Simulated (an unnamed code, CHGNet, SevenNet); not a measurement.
**How the lattice constant a of HgSe (P3₂21, No. 154; start mp-1018722; another space group than a measured phase of this formula) moves with the method**

No measured value is used here.

| level (code) | value (Å) |
|---|---|
| CHGNet 0.3.0 (CHGNet) | 4.438 |
| SevenNet-0 (SevenNet) | 4.419 |
| SevenNet-l3i5 (SevenNet) | 4.487 |
| LDA (unnamed code) | 4.177 |
| PBEsol (unnamed code) | 4.259 |
| PBE-D3(BJ) (unnamed code) | 4.280 |
| PBE-D4 (unnamed code) | 4.282 |

Density-functional levels without +SOC have no spin–orbit coupling. CHGNet 0.3.0, SevenNet-0, SevenNet-l3i5, LDA, PBEsol, PBE-D3(BJ), PBE-D4: the relaxation could not lower the start's symmetry, so the cell can be a saddle point above a distorted one. The unnamed code's density-functional and Hartree–Fock values are scalar-relativistic unless marked +SOC, with PAW data made under PBE.

Machine-learned potentials (CHGNet 0.3.0, SevenNet-0, SevenNet-l3i5) are trained on DFT data, which may include these solids.

A start named mp-… is a Materials Project structure, which can be a computed phase never made.

The unnamed code is a program for electronic structure.
